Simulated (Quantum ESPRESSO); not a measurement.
Output of a Quantum ESPRESSO run (abridged):

```
     file Ga.pbe-dn-kjpaw_psl.1.0.0.UPF: wavefunction(s)  4S renormalized
     Message from routine setup:
     using ibrav=0 with symmetry is DISCOURAGED, use correct ibrav instead
     G-vector sticks info
     --------------------
     sticks:   dense  smooth     PW     G-vecs:    dense   smooth      PW
     Sum        2383    1189    349                76393    26933    4285

     bravais-lattice index     =            0
     lattice parameter (alat)  =       7.8427  a.u.
     unit-cell volume          =     341.0948 (a.u.)^3
     number of atoms/cell      =            2
     number of atomic types    =            2
     number of electrons       =        18.00
     number of Kohn-Sham states=           13
     kinetic-energy cutoff     =      70.0000  Ry
     charge density cutoff     =     560.0000  Ry
     scf convergence threshold =      1.0E-10
     mixing beta               =       0.3000
     number of iterations used =            8  plain     mixing
     Exchange-correlation= PBE
                           (   1   4   3   4   0   0   0)

     crystal axes: (cart. coord. in units of alat)
               a(1) = (   0.000000   0.707107   0.707107 )
               a(2) = (   0.707107   0.000000   0.707107 )
               a(3) = (   0.707107   0.707107   0.000000 )

     reciprocal axes: (cart. coord. in units 2 pi/alat)
               b(1) = ( -0.707107  0.707107  0.707107 )
               b(2) = (  0.707107 -0.707107  0.707107 )
               b(3) = (  0.707107  0.707107 -0.707107 )

     ./Ga.pbe-dn-kjpaw_psl.1.0.0.UPF
     Pseudo is Projector augmented-wave + core cor, Zval = 13.0
     Shape of augmentation charge: PSQ
     Using radial grid of 1205 points,  6 beta functions with:
     Q(r) pseudized with 0 coefficients

     ./As.pbe-n-rrkjus_psl.0.2.UPF
     Pseudo is Ultrasoft + core correction, Zval =  5.0
     Using radial grid of 1209 points,  4 beta functions with:
     Q(r) pseudized with 0 coefficients

     atomic species   valence    mass     pseudopotential
     Ga               13.00    69.72300     Ga( 1.00)
     As                5.00    74.92160     As( 1.00)

     24 Sym. Ops. (no inversion) found

   Cartesian axes

     site n.     atom                  positions (alat units)
         1        Ga     tau(   1) = (   0.0000000   0.0000000   0.0000000  )
         2        As     tau(   2) = (   0.3535534   0.3535534   0.3535534  )

     number of k points=    20  Gaussian smearing, width (Ry)=  0.0147
                       cart. coord. in units 2pi/alat
        k(    1) = (   0.0000000   0.0000000   0.0000000), wk =   0.0058309
        k(    2) = (   0.1010153   0.1010153  -0.1010153), wk =   0.0466472
        k(    3) = (   0.2020305   0.2020305  -0.2020305), wk =   0.0466472
   [... 17 lines left out ...]

     Dense  grid:    76393 G-vectors     FFT dimensions: (  60,  60,  60)

     Smooth grid:    26933 G-vectors     FFT dimensions: (  45,  45,  45)

     Initial potential from superposition of free atoms

     starting charge      17.9968, renormalised to      18.0000

     Self-consistent Calculation

     iteration #  1     ecut=    70.00 Ry     beta= 0.30
     Davidson diagonalization with overlap
     ethr =  1.00E-02,  avg # of iterations =  3.8

     Threshold (ethr) on eigenvalues was too large:
     Diagonalizing with lowered threshold

     Davidson diagonalization with overlap
     ethr =  2.21E-04,  avg # of iterations =  6.6

     total energy              =    -296.17006694 Ry
     estimated scf accuracy    <       0.04604571 Ry

     iteration #  2     ecut=    70.00 Ry     beta= 0.30
     Davidson diagonalization with overlap
     ethr =  2.56E-04,  avg # of iterations =  1.4

     total energy              =    -296.17120130 Ry
     estimated scf accuracy    <       0.01204969 Ry

     iteration #  3     ecut=    70.00 Ry     beta= 0.30
     Davidson diagonalization with overlap
     ethr =  6.69E-05,  avg # of iterations =  4.1

     total energy              =    -296.17358268 Ry
     estimated scf accuracy    <       0.00288398 Ry

   [... 22 blocks of this kind left out ...]

     iteration # 26     ecut=    70.00 Ry     beta= 0.30
     Davidson diagonalization with overlap
     ethr =  1.89E-12,  avg # of iterations =  1.6

     total energy              =    -296.17468185 Ry
     estimated scf accuracy    <          5.7E-09 Ry

     iteration # 27     ecut=    70.00 Ry     beta= 0.30
     Davidson diagonalization with overlap
     ethr =  1.89E-12,  avg # of iterations =  6.6

     End of self-consistent calculation

          k = 0.0000 0.0000 0.0000 (  3383 PWs)   bands (ev):

    -9.1918  -9.1918  -9.1918  -9.1376  -9.1376  -6.5444   5.1555   5.4334
     5.4334   5.4334   9.1250   9.1250   9.1250

          k = 0.1010 0.1010-0.1010 (  3383 PWs)   bands (ev):

    -9.2017  -9.1888  -9.1888  -9.1376  -9.1376  -6.3445   3.0939   5.1849
     5.1849   6.5912   9.5037   9.5037   9.5719

   [... 18 blocks of this kind left out ...]

     the Fermi energy is     5.5181 ev

!    total energy              =    -296.17468185 Ry
     estimated scf accuracy    <          3.1E-11 Ry
     smearing contrib. (-TS)   =      -0.00009012 Ry
     internal energy E=F+TS    =    -296.17459174 Ry

     The total energy is F=E-TS. E is the sum of the following terms:
     one-electron contribution =    -125.19415536 Ry
     hartree contribution      =      77.10461806 Ry
     xc contribution           =     -47.30868969 Ry
     ewald contribution        =     -89.59493155 Ry
     one-center paw contrib.   =    -111.18143320 Ry

     convergence has been achieved in  27 iterations

     Forces acting on atoms (cartesian axes, Ry/au):

     atom    1 type  1   force =     0.00000000   -0.00000000    0.00000000
     atom    2 type  2   force =     0.00000000    0.00000000    0.00000000

     Total force =     0.000000     Total SCF correction =     0.000000

          total   stress  (Ry/bohr**3)                   (kbar)     P=      -32.71
  -0.00022235   0.00000000   0.00000000          -32.71        0.00        0.00
   0.00000000  -0.00022235  -0.00000000            0.00      -32.71       -0.00
  -0.00000000  -0.00000000  -0.00022235           -0.00       -0.00      -32.71

   JOB DONE.
```

Question: What input produced this log?

Answer: Other spellings and defaults could give the same log, and not every line can be read from it. The input that was run (DFT, PBE, plane waves, SSSP 1.1.2 efficiency (PBE) pseudopotentials):

```fortran
&CONTROL
   calculation = 'scf'
   outdir = './tmp/'
   pseudo_dir = './'
   tprnfor = .true.
   tstress = .true.
/
&SYSTEM
   ibrav = 0
   nat = 2
   ntyp = 2
   ecutwfc = 70
   ecutrho = 560
   occupations = 'smearing'
   smearing = 'gaussian'
   degauss = 0.0147
/
&ELECTRONS
   conv_thr = 1.0d-10
   mixing_beta = 0.3
/
ATOMIC_SPECIES
Ga    69.7230  Ga.pbe-dn-kjpaw_psl.1.0.0.UPF
As    74.9216  As.pbe-n-rrkjus_psl.0.2.UPF
CELL_PARAMETERS {angstrom}
   0.00000000     2.93460400     2.93460400
   2.93460400     0.00000000     2.93460400
   2.93460400     2.93460400     0.00000000
ATOMIC_POSITIONS {bohr}
Ga    0.00000000    0.00000000    0.00000000
As    2.77279892    2.77279892    2.77279892
K_POINTS {automatic}
7 7 7  0 0 0
```

The starting cell comes from a database of computed structures (which also holds hypothetical and non-ambient phases and stackings), without a prior relaxation at this level. Its lattice was rescaled by a random factor within 2.5 % of one. With a pressure of about -3 GPa the cell is away from its equilibrium volume at this level. The run gives no clean gap (levels at the Fermi energy touch, overlap or are partly filled at this smearing), which alone does not show that the compound is a metal.
